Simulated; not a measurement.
Input:

```
BaTiO3
1.0
    3.98490     0.00000     0.00000
    0.00000     3.98490     0.00000
    0.00000     0.00000     3.98490
Ba Ti O
1 1 3
Direct
  0.50000   0.50000   0.50000
  0.00000   0.00000   0.00000
  0.50000   0.00000   0.00000
  0.00000   0.50000   0.00000
  0.00000   0.00000   0.50000
```

Calculation: PBEsol with spin-orbit coupling, rigid bands (plane waves, PAW). Condition of this run: hydrostatic pressure -2 GPa (the target of the relaxation). Cell: cell and atoms relaxed with PBEsol, then loaded as said.

### Question
Predict the hole conductivity mass (n e² τ/σ) at 300 K, by direction if it differs.

### Answer
1.91 mₑ.

### Question
What conductivity effective mass do dilute electrons have at 300 K?

### Answer
0.70 mₑ.

### Question
And the band gap?

### Answer
1.78 eV at this level; semilocal functionals usually fall short of the measured gap.

Rigid bands, one relaxation time for all states, no polarons.

BaTiO3 under load (space group Pm-3m) is not the form stable at room temperature and pressure; it is a metastable, high-pressure, high- or low-temperature or hypothetical form.
